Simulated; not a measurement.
Consider TeO$_{2}$ (space group P2_12_12_1, No. 19; a = 4.8438 Å, b = 4.8471 Å, c = 7.7064 Å). Axes: x, y, z lie along a, b, c of the conventional cell.

The values are results of r2SCAN (PAW, without spin-orbit coupling), earlier PAW set, not measurements.

Before the change:

The gap character is indirect, k = (1/3, 0, 0) in the run's primitive reciprocal basis → k = (0.167, 0.167, 0) in the run's primitive reciprocal basis and the width of the top valence band comes out as 0.78 eV.

Perturbation: uniaxial stress, 0.5 GPa compression along x; all other stress components relax to zero.

**Question.** Estimate the effect on the strain response.

**Answer.** The strain response (xx, yy, zz) is (−3.64, +2.64, +0.28) %.

**Question.** Estimate the effect on the gap character.

**Answer.** The gap character becomes indirect, k = (1/3, 0, 0) in the run's primitive reciprocal basis → k = (0.167, 1/3, 0) in the run's primitive reciprocal basis (base: indirect, k = (1/3, 0, 0) in the run's primitive reciprocal basis → k = (0.167, 0.167, 0) in the run's primitive reciprocal basis).

**Question.** Predict the new width of the top valence band.

**Answer.** The width of the top valence band stays essentially unchanged (0.78 eV against 0.79 eV).

Spin-orbit coupling, missing from the scalar runs, can matter with Te. Stability under load was not tested beyond the relaxation.
